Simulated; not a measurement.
A computed series for TaC: response to strain

Base system: TaC in the rock salt structure (space group Fm-3m, No. 225).

```xyz
2
Lattice="0.0000 2.2312 2.2312 2.2312 0.0000 2.2312 2.2312 2.2312 0.0000" Properties=species:S:1:pos:R:3 pbc="T T T"
C      0.0000     0.0000     0.0000
Ta     2.2312     2.2312     2.2312
```

Cartesian axes are those of the cell as printed.

Strains are applied to the cell and any free atomic positions relax.

All numbers come from r2SCAN, spin-orbit coupling left out.

Candidates:
(a) isotropic strain +2.92 %
(b) isotropic strain −1.01 %
(c) tensor shear ε_yz = −1.99 %
(d) strain tensor (xx, yy, zz, yz, xz, xy) = (+1.42, +0.10, +0.17, +0.88, +0.44, +0.03) %
(e) strain tensor (xx, yy, zz, yz, xz, xy) = (−0.55, −0.73, −0.48, −0.70, −0.58, +0.51) %

Notes on the quantities. energy relative to the base: free energy F.

**Question.** Order them by energy relative to the base, highest first.

**Answer.** (a) isotropic strain +2.92 % (+82 meV/atom), (b) isotropic strain −1.01 % (+11 meV/atom), (c) tensor shear ε_yz = −1.99 % (+9.9 meV/atom), (d) strain tensor (xx, yy, zz, yz, xz, xy) = (+1.42, +0.10, +0.17, +0.88, +0.44, +0.03) % (+7.6 meV/atom), (e) strain tensor (xx, yy, zz, yz, xz, xy) = (−0.55, −0.73, −0.48, −0.70, −0.58, +0.51) % (+6.5 meV/atom)

Without a gap, meshes like the base's 18×18×18 leave anisotropic stresses uncertain by several tenths of a GPa, and small strain energies with them. Whether these cells are dynamically stable was not tested. All final runs are without spin polarisation. An odd electron count without spin: TaC.
